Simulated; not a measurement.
Mg_Zn+V_O in wurtzite ZnO (the name describes the start): one set of geometries, relaxed with PBE, evaluated (PAW, plane waves to 420 eV, 500 eV under r2SCAN) with PBE, r2SCAN.

Details: 96-site cell; 2×2×2 shifted k-points; start: the Zn site; O 2.00 Å away; charged states image-corrected; energies good to tenths of an eV; relaxed from one start, so a lower configuration may exist; flagged in the runs: a host whose relaxation on this sampling wasn't shown to rest.

| quantity | PBE | r2SCAN |
|---|---|---|
| host gap (eV) | 0.74 | ___ |
| ε(+2/+1) above the VBM (eV) | 0.91 | ___ |
| ε(+1/0) above the VBM (eV) | 0.52 | ___ |
| largest moment on one atom at charge +1 (μB) | 0.02 | ___ |
| neutral formation energy against hcp Mg, O2 molecule in a box, hcp Zn (eV) | 1.68 | ___ |

### Question
Given the lower rungs, what does r2SCAN give?

### Answer

- host gap (eV), r2SCAN: 1.17
- ε(+2/+1) above the VBM (eV), r2SCAN: 1.24
- ε(+1/0) above the VBM (eV), r2SCAN: 0.96
- largest moment on one atom at charge +1 (μB), r2SCAN: 0.03
- neutral formation energy against hcp Mg, O2 molecule in a box, hcp Zn (eV), r2SCAN: 2.33

With both functionals ε(+2/+1) lies above the host gap, so it is not a level in the gap. It also lies above ε(+1/0), so charge +1 is never the most stable one.

The program is a code for electronic structure.
